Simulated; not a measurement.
Start of a relaxation of Ga(Sb,P) alloy cell Ga8P3Sb5 (zinc blende start), prepared with a machine-learned potential:

```yaml
crystal:
  lattice:
    - [0.00000, 5.89497, 5.89497]
    - [5.91647, -0.02151, 5.91647]
    - [5.89497, 5.89497, 0.00000]
  atoms:
    - { symbol: Ga, position: [0.00796, 0.96814, 0.01195] }
    - { symbol: Ga, position: [0.00154, 0.99538, 0.50154] }
    - { symbol: Ga, position: [0.98105, 0.52039, 0.01750] }
    - { symbol: Ga, position: [0.98105, 0.52039, 0.48106] }
    - { symbol: Ga, position: [0.51195, 0.96814, 0.01195] }
    - { symbol: Ga, position: [0.51195, 0.96814, 0.50796] }
    - { symbol: Ga, position: [0.49244, 0.52267, 0.99245] }
    - { symbol: Ga, position: [0.51750, 0.52039, 0.48106] }
    - { symbol: Sb, position: [0.12516, 0.13195, 0.11774] }
    - { symbol: Sb, position: [0.12516, 0.13195, 0.62516] }
    - { symbol: P, position: [0.12202, 0.62418, 0.12690] }
    - { symbol: Sb, position: [0.12860, 0.61420, 0.62860] }
    - { symbol: Sb, position: [0.62207, 0.13380, 0.12207] }
    - { symbol: Sb, position: [0.61774, 0.13195, 0.62516] }
    - { symbol: P, position: [0.62690, 0.62418, 0.12690] }
    - { symbol: P, position: [0.62690, 0.62418, 0.62202] }
```

These are PBE (plane waves to 420 eV, PAW) values and carry that method's errors. No spin–orbit coupling. Its k-point mesh 4×4×4, Fermi–Dirac width 0.01 eV.

Held fixed: nothing of the cell; free forces relaxed under 0.03 eV/Å.

Question: What does it relax into, and how much energy is released?

Answer: The energy falls by 0.201 eV, and the end has space group R3m, which the start had and the run cannot lower.

```yaml
crystal:
  lattice:
    - [0.00000, 5.95395, 5.95395]
    - [5.96013, -0.00618, 5.96013]
    - [5.95395, 5.95395, 0.00000]
  atoms:
    - { symbol: Ga, position: [0.00687, 0.97608, 0.00852] }
    - { symbol: Ga, position: [0.99962, 0.00115, 0.49962] }
    - { symbol: Ga, position: [0.98581, 0.51610, 0.01227] }
    - { symbol: Ga, position: [0.98581, 0.51610, 0.48581] }
    - { symbol: Ga, position: [0.50852, 0.97608, 0.00852] }
    - { symbol: Ga, position: [0.50852, 0.97608, 0.50687] }
    - { symbol: Ga, position: [0.49423, 0.51731, 0.99423] }
    - { symbol: Ga, position: [0.51227, 0.51610, 0.48581] }
    - { symbol: Sb, position: [0.12543, 0.12645, 0.12269] }
    - { symbol: Sb, position: [0.12543, 0.12645, 0.62543] }
    - { symbol: P, position: [0.12303, 0.62534, 0.12581] }
    - { symbol: Sb, position: [0.12470, 0.62589, 0.62470] }
    - { symbol: Sb, position: [0.62544, 0.12369, 0.12544] }
    - { symbol: Sb, position: [0.62269, 0.12645, 0.62543] }
    - { symbol: P, position: [0.62581, 0.62534, 0.12581] }
    - { symbol: P, position: [0.62581, 0.62534, 0.62303] }
```
